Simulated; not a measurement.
Take NbH2 in the CdI2 type structure (space group P-3m1, No. 164; relaxed with 0.1 eV smearing) as the base.

```xyz
3
Lattice="3.0056 0.0000 0.0000 -1.5028 2.6029 0.0000 0.0000 0.0000 3.2989" Properties=species:S:1:pos:R:3 pbc="T T T"
Nb     0.0000     0.0000     0.0000
H      0.0000     1.7353     0.8627
H      1.5028     0.8676     2.4362
```

Cartesian axes are those of the cell as printed.

The values are results of PBE-D3(BJ)/PAW, no SOC, not measurements.

Modification: an isotropic linear strain of +1.07 %; the atoms relax in the strained cell.

Stress of the strained cell less that of the base (GPa, compression positive):
```
   -3.7     0.0     0.0
    0.0    -3.7     0.0
    0.0     0.0    -2.4
```

Q: Which secant stiffness values (nonlinear terms included at this strain) does this give?

A: With ΔP the mean of the three diagonal terms (compression positive), B = −ΔP/(ΔV/V₀) with ΔV/V₀ = 0.0324: B (at held cell shape, above the free-shape value) ≈ 100 GPa.

Relaxations can't break the symmetry they start with, and stability was not tested. The base is a generated model structure; NbH2 need not exist in this form.
